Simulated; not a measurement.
Starting geometry of a relaxation of a model of amorphous Ti$_{20}$O$_{41}$Ca, as a machine-learned potential (CHGNet) left it. It is a model cell: composition and starting density were chosen by hand, and all elements were melted together.

```xyz
62
Lattice="9.1457 0.0000 0.0000 0.0000 9.1457 0.0000 0.0000 0.0000 9.1457" Properties=species:S:1:pos:R:3 pbc="T T T"
Ti     5.6667     0.3952     2.8116
Ti     0.8783     2.6372     8.2826
Ti     2.5748     4.6017     0.2884
Ti     6.6023     7.5466     8.2743
Ti     4.5672     6.6594     1.1930
Ti     5.4698     3.2354     1.5933
Ti     3.5980     4.9042     5.9245
Ti     2.8449     7.5930     7.7823
Ti     3.6945     0.9608     0.3510
Ti     0.3223     8.7434     0.7477
Ti     7.2756     1.7645     9.0120
Ti     2.7681     7.2235     4.2457
Ti     5.1634     0.6936     6.5657
Ti     2.2179     1.6964     4.9186
Ti     8.7212     2.4554     5.5592
Ti     0.9124     4.6328     3.5049
Ti     8.1647     5.3769     0.7820
Ti     8.7684     8.3428     4.0347
Ti     5.5246     3.0333     4.9096
Ti     8.9103     6.0118     6.5683
O      8.1609     2.2493     7.3835
O      1.4603     2.0895     6.5635
O      6.9654     8.3331     3.3304
O      1.1764     7.0771     7.1808
O      5.4044     4.8519     5.5477
O      4.1680     1.8760     1.9322
O      2.5956     9.0953     4.3962
O      2.1343     8.9194     0.1152
O      0.3025     9.0963     2.4496
O      6.4330     6.3615     1.1188
O      3.5040     0.1889     7.2275
O      6.9886     3.5681     0.4068
O      4.7868     7.2215     8.4291
O      7.3076     2.6333     4.5447
O      5.2025     0.9480     4.5793
O      1.8558     4.4163     2.0358
O      4.5971     8.6097     1.5269
O      1.0064     6.9482     3.7105
O      7.5706     5.9942     7.8852
O      6.6917     1.5630     1.8632
O      3.5510     2.9605     5.0087
O      2.9422     4.5593     7.5317
O      0.5199     4.3727     8.8398
O      2.7621     6.4575     0.3226
O      3.5137     6.9035     6.0125
O      9.1267     6.8915     0.7786
O      9.0614     0.5659     5.1272
O      7.6280     8.8715     9.1048
O      5.3919     1.1735     8.6816
O      9.1089     4.4067     5.7101
O      5.6217     4.0031     3.1460
O      0.0341     1.5928     0.3973
O      2.3671     5.2164     4.6019
O      2.5872     2.4848     9.1085
O      6.4053     8.5166     6.7332
O      8.3865     4.9941     2.5950
O      5.6176     2.4497     6.6432
O      4.1285     6.6824     3.0719
O      8.1001     6.9080     5.2599
O      4.3757     4.6035     0.8380
O      0.9627     2.7407     3.9971
Ca     6.4754     6.0464     3.7860
```

All values below come from PBE, scalar-relativistic without spin-orbit coupling (plane waves to 420 eV, PAW). Sampling: the zone centre alone; Fermi-Dirac width 0.02 eV; no spin polarisation. The cell may change its shape at fixed volume.

Bonds are counted up to Ti-Ti 3.12 Å, Ti-O 2.64 Å, Ti-Ca 3.50 Å, O-O 1.58 Å, O-Ca 2.90 Å, Ca-Ca 3.87 Å. Two cations that share two anions don't count as bonded, nor two that share one unless they lie closer than Ti-Ti 3.04 Å, Ti-Ca 3.40 Å, Ca-Ca 3.77 Å.

Problem. What does the relaxation do?

Solution. The energy falls by 28 meV/atom in 35 steps, and the largest force component goes from 0.40 to 0.021 eV/Å. The run converged. Stress components of up to 1.8 GPa stay. Mean coordination at one set of cut-offs (metal atoms count anions alone where O, N, F or Cl are present): Ti 5.40 to 5.50, O 2.80 to 2.88, Ca 7.00 to 8.00.

Problem. Which 12 atoms move most, and how (Å, apart from the cell's own change and a common shift)?

Solution. 
| atom | dx | dy | dz |
|---|---|---|---|
| O55 | -0.63 | -0.52 | -0.94 |
| O48 | -0.64 | 0.15 | -0.97 |
| Ti13 | -0.58 | -0.50 | -0.72 |
| Ti4 | -0.03 | -0.09 | -0.95 |
| O57 | -0.18 | -0.71 | -0.27 |
| O49 | -0.07 | 0.74 | 0.24 |
| O35 | -0.02 | 0.00 | -0.58 |
| O59 | 0.01 | 0.22 | 0.53 |
| O27 | 0.28 | 0.03 | 0.44 |
| O33 | 0.29 | -0.41 | -0.15 |
| Ti1 | 0.25 | -0.39 | -0.22 |
| O29 | 0.36 | 0.12 | 0.31 |
